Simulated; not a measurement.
GaP (F-43m), PBEsol with spin-orbit coupling, rigid bands run with an electronic-structure code: N_v = 2.22e19 cm⁻³ at 300 K and a hole conductivity mass of 0.478 mₑ.

For 1e17 holes per cm³ at 300 K, place the Fermi level, estimate the Seebeck coefficient of a parabolic band with constant τ, and give mobility and conductivity for τ = 5 fs.

The level lies k_BT ln(N_v/p) = 0.140 eV above the valence-band maximum. S ≈ +(k_B/e)[ln(N_v/p) + 5/2] = 681 μV/K, against 709 μV/K from the full bands (mean over directions). μ = eτ/m = 18.4 cm²/(V·s) and σ = peμ = 0.295 S/cm. τ is assumed, not computed.

Band transport and this doping are assumed; polarons and phonon drag are left out.
